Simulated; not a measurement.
A (111) superlattice of 4 double layers of AlN and 5 of GaN (both in the zinc blende type), in-plane lattice that of AlN; the cell holds Al4N9Ga5 (AlN and GaN held in this type, which need not be the stable form). The layers are 10.2 Å (AlN) and 13.3 Å (GaN) thick, and the averaged potential energy of an electron has a slope of +1.1 MV/cm × e in AlN.

Method: PBE (plane waves to 420 eV, PAW). No spin–orbit coupling. Its k-point mesh 9×9×1, Fermi–Dirac width 0.01 eV.

**Question.** What slope does periodicity ask of GaN, and what drop builds up across AlN?

**Answer.** The potential must return over a period, so the slope in GaN is −(+1.1) × 10.2 / 13.3 = -0.8 MV/cm × e if the steps at the two interfaces cancel; the supercell shows -1.3, so the steps don't cancel or the slopes, read in such thin layers, are rough. The drop across AlN is 0.11 eV.
